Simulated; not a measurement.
MoC2N4 (model structure, started from the MoSi2N4 type, P6₃/mmc, No. 194, 14 atoms in the cell) was calculated with PBE (plane waves, PAW).

Output (set-up and result lines):

```
Crystal: 14 atoms, lattice volume = 117.301 Å³
Basis set: ecut = 520 eV, 3123 PW (Γ), exchange–correlation on 40×40×300 points (8 copies of the dense FFT grid, shifted against one another)
Bands: 56, of which v1, the nominal top of the filled ones, is band 42 counted from 1 (41 counted from 0)
Symmetry: 24 space group operations
Space group: P63/mmc (ITA 194), of the structure as read, at distance tolerance 4.9e-5 Å
k-points: 74 of 648
Functional: x = pbe(κ = 0.804, μ = 0.2195149727645171), c = pbe(β = 0.06672455060314922)
SCF iter   1: F=—  HF=-13982.301932 eV  |F-HF|=—  |Δ(HF+E_count)|=         —  Δρ=1.22e-2  dr2=2.29e-1
SCF iter   2: F=—  HF=-13982.434125 eV  |F-HF|=—  |Δ(HF+E_count)|=   1.32e-1  Δρ=1.68e-2  dr2=1.32e0
  ...
SCF iter  10: F=—  HF=-13982.276098 eV  |F-HF|=—  |Δ(HF+E_count)|=   6.60e-9  Δρ=1.72e-6  dr2=4.07e-9
SCF iter  11: F=-13982.276098 eV  HF=-13982.276098 eV  |F-HF|=3.64e-12  |Δ(HF+E_count)|=  9.60e-10  Δρ=3.68e-7  dr2=1.13e-10
SCF 1 converged in 11 iterations: F = -13982.276098 eV  dr2 = 1.13e-10
SCF converged after 11 iterations
Free energy (F): -13982.276098 eV
Internal energy: -13982.276098 eV  (E = F + TS)
E sigma→0 (E₀):  -13982.276098 eV
Fermi energy:    12.987817 eV
--- Forces (eV/Å), atoms counted from 1 ---
  atom   1  Mo     0.00000000    -0.00000000     0.00000000
  atom   2  Mo     0.00000000     0.00000000     0.00000000
  atom   3  N     -0.00000000    -0.00000000     0.02812180
  atom   4  N      0.00000000     0.00000000     0.02812180
  atom   5  N     -0.00000000     0.00000000    -0.02812180
  atom   6  N      0.00000000    -0.00000000    -0.02812180
  atom   7  C      0.00000000    -0.00000000     0.04679376
  atom   8  C      0.00000000     0.00000000     0.04679376
  atom   9  C      0.00000000     0.00000000    -0.04679376
  atom  10  C      0.00000000    -0.00000000    -0.04679376
  atom  11  N      0.00000000     0.00000000     0.04411217
  atom  12  N      0.00000000    -0.00000000     0.04411217
  atom  13  N      0.00000000    -0.00000000    -0.04411217
  atom  14  N     -0.00000000     0.00000000    -0.04411217
--- Stress (GPa, compression-positive) ---
        4.485016      -0.000000       0.000000
        0.000000       4.485016       0.000000
        0.000000       0.000000       3.808890
  P = ⅓ Tr σ = 4.2596 GPa (42.596 kbar)
```

### Question
Write an input file that could have produced this run (the log leaves some choices open).

### Answer
This is not unique; one that fits is 
Input:
```yaml
crystal:
  lattice:
    - [2.6049429198, 0.0, 0.0]
    - [-1.3024714599, 2.255946744, 0.0]
    - [0.0, 0.0, 19.9607172905]
  atoms:
    - { symbol: Mo, position: [0.3333333333, 0.6666666667, 0.25] }
    - { symbol: Mo, position: [0.6666666667, 0.3333333333, 0.75] }
    - { symbol: N, position: [0.6666666667, 0.3333333333, 0.3175704132] }
    - { symbol: N, position: [0.3333333333, 0.6666666667, 0.8175704132] }
    - { symbol: N, position: [0.3333333333, 0.6666666667, 0.6824295868] }
    - { symbol: N, position: [0.6666666667, 0.3333333333, 0.1824295868] }
    - { symbol: C, position: [0.6666666667, 0.3333333333, 0.3888930246] }
    - { symbol: C, position: [0.3333333333, 0.6666666667, 0.8888930246] }
    - { symbol: C, position: [0.3333333333, 0.6666666667, 0.6111069754] }
    - { symbol: C, position: [0.6666666667, 0.3333333333, 0.1111069754] }
    - { symbol: N, position: [0.0, 0.0, 0.4145437307] }
    - { symbol: N, position: [0.0, 0.0, 0.9145437307] }
    - { symbol: N, position: [0.0, 0.0, 0.5854562693] }
    - { symbol: N, position: [0.0, 0.0, 0.0854562693] }
basis:
  ecutwfc: 520
  ecutrho_ratio: 4
  xc_grid: 2
kpoints:
  mp_grid: { grid: [18, 18, 2] }
  band_path:
    path:
      - [0.0, 0.0, 0.0]
      - [0.035714, 0.0, 0.0]
      - [0.071429, 0.0, 0.0]
      - [0.107143, 0.0, 0.0]
      - [0.142857, 0.0, 0.0]
      - [0.178571, 0.0, 0.0]
      - [0.214286, 0.0, 0.0]
      - [0.25, 0.0, 0.0]
      - [0.285714, 0.0, 0.0]
      - [0.321429, 0.0, 0.0]
      - [0.357143, 0.0, 0.0]
      - [0.392857, 0.0, 0.0]
      - [0.428571, 0.0, 0.0]
      - [0.464286, 0.0, 0.0]
      - [0.5, 0.0, 0.0]
      - [0.47619, 0.047619, 0.0]
      - [0.452381, 0.095238, 0.0]
      - [0.428571, 0.142857, 0.0]
      - [0.404762, 0.190476, 0.0]
      - [0.380952, 0.238095, 0.0]
      - [0.357143, 0.285714, 0.0]
      - [0.333333, 0.333333, 0.0]
      - [0.3125, 0.3125, 0.0]
      - [0.291667, 0.291667, 0.0]
      - [0.270833, 0.270833, 0.0]
      - [0.25, 0.25, 0.0]
      - [0.229167, 0.229167, 0.0]
      - [0.208333, 0.208333, 0.0]
      - [0.1875, 0.1875, 0.0]
      - [0.166667, 0.166667, 0.0]
      - [0.145833, 0.145833, 0.0]
      - [0.125, 0.125, 0.0]
      - [0.104167, 0.104167, 0.0]
      - [0.083333, 0.083333, 0.0]
      - [0.0625, 0.0625, 0.0]
      - [0.041667, 0.041667, 0.0]
      - [0.020833, 0.020833, 0.0]
      - [0.0, 0.0, 0.5]
      - [0.035714, 0.0, 0.5]
      - [0.071429, 0.0, 0.5]
      - [0.107143, 0.0, 0.5]
      - [0.142857, 0.0, 0.5]
      - [0.178571, 0.0, 0.5]
      - [0.214286, 0.0, 0.5]
      - [0.25, 0.0, 0.5]
      - [0.285714, 0.0, 0.5]
      - [0.321429, 0.0, 0.5]
      - [0.357143, 0.0, 0.5]
      - [0.392857, 0.0, 0.5]
      - [0.428571, 0.0, 0.5]
      - [0.464286, 0.0, 0.5]
      - [0.5, 0.0, 0.5]
      - [0.47619, 0.047619, 0.5]
      - [0.452381, 0.095238, 0.5]
      - [0.428571, 0.142857, 0.5]
      - [0.404762, 0.190476, 0.5]
      - [0.380952, 0.238095, 0.5]
      - [0.357143, 0.285714, 0.5]
      - [0.333333, 0.333333, 0.5]
      - [0.3125, 0.3125, 0.5]
      - [0.291667, 0.291667, 0.5]
      - [0.270833, 0.270833, 0.5]
      - [0.25, 0.25, 0.5]
      - [0.229167, 0.229167, 0.5]
      - [0.208333, 0.208333, 0.5]
      - [0.1875, 0.1875, 0.5]
      - [0.166667, 0.166667, 0.5]
      - [0.145833, 0.145833, 0.5]
      - [0.125, 0.125, 0.5]
      - [0.104167, 0.104167, 0.5]
      - [0.083333, 0.083333, 0.5]
      - [0.0625, 0.0625, 0.5]
      - [0.041667, 0.041667, 0.5]
      - [0.020833, 0.020833, 0.5]
    npoints: 1
hamiltonian:
  xc: pbe
  dispersion: none
  pseudopotentials: { kind: paw }
scf:
  occupations: { method: fermi_dirac, width: 0.01 }
  convergence: { dr2_threshold: 0.0000000014 }
output:
  forces: true
  stress: true
  eigenvalues: true
  write_bands: true
```

Note: the relaxation could raise the start's symmetry but not lower it, so the cell can be a saddle point. Note: cell and atoms aren't relaxed at this level (largest force component 0.05 eV/Å, pressure 4.3 GPa). Note: the cell has widely spaced layers. Their spacing comes from a geometry made with PBE-D3(BJ) and was held fixed here, where the level has no dispersion term.

The result took very roughly 80 core-seconds.

A model structure was made by putting elements into a prototype or built by hand; it is no filed structure, need not be a known phase, and can be a saddle point held by its symmetry.
